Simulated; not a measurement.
Take PbTiO3 (space group P4mm, No. 99; a = 3.860 Å, c = 4.260 Å) as the base. Axes: x, y, z lie along a, b, c of the conventional cell.

Calculations: plane-wave PAW DFT at the PBEsol level (unnamed code 420 eV), spin-orbit coupling left out.

It is then changed as follows: the cell is stretched by 3.84 % along y with no lateral relaxation, atoms relaxed at fixed cell.

Q: Predict the stress tensor and what it implies for the stiffness.

A: Stress of the strained cell less that of the base (GPa, compression positive):
```
  -3.45    0.00    0.00
   0.00   -7.80    0.00
   0.00    0.00   -2.20
```

Then −Δσ_ii/ε with ε = 0.0384 gives secant stiffness values (nonlinear terms included at this strain): C22 ≈ 203 GPa, C12 ≈ 90 GPa and C23 ≈ 57 GPa.

As a check, the harmonic strain energy −½ V₀ Δσ:ε is 12 meV/atom; the computed energy rise is 13 meV/atom.

No phonon test of stability was made. All final runs are without spin polarisation.
